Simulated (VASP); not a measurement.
**Mg2Sn: energy against strain**

Mg2Sn (antifluorite, Fm-3m, 26.327 Å³/atom and stress up to 0.01 GPa in the relaxed cell, cube axes along x, y and z) under a strain ε along a cube axis (axis z), the other axes held. PBE in VASP (plane waves, PAW), 480 eV, 8×8×8 Γ-centred mesh, Methfessel-Paxton smearing 0.10 eV; ions are relaxed, or left where forces stay under 0.02 eV/Å, within the symmetry of each cell.

Here s stands for strain and y for E less E0.

```csv
strain (%),E less E0 (meV/atom)
-1.50,1.30
-1.00,0.55
-0.50,0.12
0.00,0.00
0.50,0.19
1.00,0.67
1.50,1.42
3.00,?
```

Fit y of the 7 rows that show it with a parabola. Least squares gives y = 0.004 + 0.0479·s + 0.6033·s². Residuals (row less fit): 0.010, -0.009, -0.011, -0.004, 0.011, 0.015, -0.013; standard error 0.015 (degrees of freedom: 4). Twice the quadratic coefficient over the volume, 2 × 0.6033 meV × 10⁴ × 0.1602 / 26.327 Å³, is the elastic constant C11 = 73.4 ± 0.8 GPa (± standard error of the fit, which holds the terms cut off).

Q: Predict the withheld y at s = 3.00 from the fit, and compare with the calculation.

A: y = 0.004 + 0.0479 × 3.0 + 0.6033 × 3.0² = 5.577 meV/atom. The calculation gives 5.14 meV/atom, 0.437 meV/atom below the prediction (8.5 % of the range of y in the table). The row lies outside the fitted rows, so this is an extrapolation. From the scatter of the fitted rows alone, a prediction at this place has a standard error of 0.056 meV/atom, so the miss is 7.8 times that.

A polynomial of degree 3 through the 12 other runs of the series gives 5.19 there, so most of the miss is curvature that the fit leaves out. This level leaves no gap over 0.05 eV at strain -1.50, -1.00, -0.50, 0.00, 0.50, 1.00, 1.50, 3.00 %. Rows are the converged runs of the series near zero and its far end, less any whose ions stayed unrelaxed beside relaxed ones; series whose fitted rows scatter by over a few per cent of the range, as at a crossing or softening among them, aren't shown in this form. Most that stay on the fit to the last digits aren't either.
